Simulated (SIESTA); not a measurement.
Short convergence ladders for ZrB₂ (P6/mmm, 3 atoms in the cell)

```yaml
crystal:
  lattice:
    - [1.59292, -2.75903, 0.00000]
    - [1.59292, 2.75903, 0.00000]
    - [0.00000, 0.00000, 3.54765]
  atoms:
    - { symbol: Zr, position: [0.00000, 0.00000, 0.00000] }
    - { symbol: B, position: [0.33333, 0.66667, 0.50000] }
    - { symbol: B, position: [0.66667, 0.33333, 0.50000] }
```

Base method: SIESTA 5.4.2 with GGA PBE, numerical atomic orbitals TZP, PseudoDojo PBE standard norm-conserving potentials (rewritten from UPF to PSML).

Base settings: XC.functional = GGA; XC.authors = PBE; potentials = PseudoDojo PBE standard; PAO.BasisSize = TZP; PAO.EnergyShift = 0.01 Ry; MeshCutoff = 300 Ry; kgrid.MonkhorstPack = 6 6 4; OccupationFunction = FD; ElectronicTemperature = 1160.45 K; MaxSCFIterations = 150.

Core times come from one kind of shared machine, to one figure; runs under 30 s give none.

**The force threshold of a relaxation**

On ZrB2 (P6mm, 3 atoms in the cell): one atom moved by 0.15 angstrom.

In this ladder: MD.TypeOfRun = CG; MD.Steps = 40.

The mesh stays at the base's, so the ladder's end is converged at best in this setting alone.

Only quantities that move along the ladder and can be compared are tabulated.

```csv
MD.MaxForceTol,largest force left (eV/Å),relaxation steps,core time / last (rough)
0.2 eV/Ang,0.0130,4,0.7
0.1 eV/Ang,0.0130,4,0.8
0.05 eV/Ang,0.0130,4,0.6
0.03 eV/Ang,0.0130,4,0.6
0.02 eV/Ang,0.0130,4,0.7
0.01 eV/Ang,0.0015,6,0.7
0.005 eV/Ang,0.0015,6,1
0.002 eV/Ang,0.0015,6,0.8
0.001 eV/Ang,0.0004,8,1
```

Coarsest MD.MaxForceTol that holds the largest force left within 0.01 eV/Å of the last step, with all finer ones: 0.01 eV/Ang; the step before is off by 0.013 eV/Å.

**The size of a vacancy's supercell**

On ZrB₂ (P6/mmm, 3 atoms in the cell), and larger cells.

Steps: 1 x 1 x 1 supercell, one B atom taken out, nothing relaxed; 2 x 1 x 1 supercell, one B atom taken out, nothing relaxed; 2 x 2 x 1 supercell, likewise, with the mesh thinned in proportion. All are one cell thick along c, so the vacancy's images stay 3.55 Å apart there, and the ladder tests the size in the plane alone.

Only quantities that move along the ladder and can be compared are tabulated.

| atoms | energy of the cell with the vacancy less the whole one (holds the removed atom on the program's zero: only its change counts) (eV) | core time / last (rough) |
|---|---|---|
| 3 | 83.464 | 0.3 |
| 6 | 83.655 | 0.7 |
| 12 | 83.730 | 1 |

Smallest size that holds the energy of the cell with the vacancy less the whole one (holds the removed atom on the program's zero: only its change counts) within 0.1 eV: not settled: the last two steps still differ by 0.075 eV, over half the tolerance, so the ladder does not show it.

On the base run: the starting cell has typed, rounded lattice constants, without a prior relaxation at this level. Its lattice was rescaled by up to half a per cent. Values carry the incompleteness of an atom-centred basis. Without a gap this mesh is coarse (it stands for a supercell whose shortest vector is 14 Å).
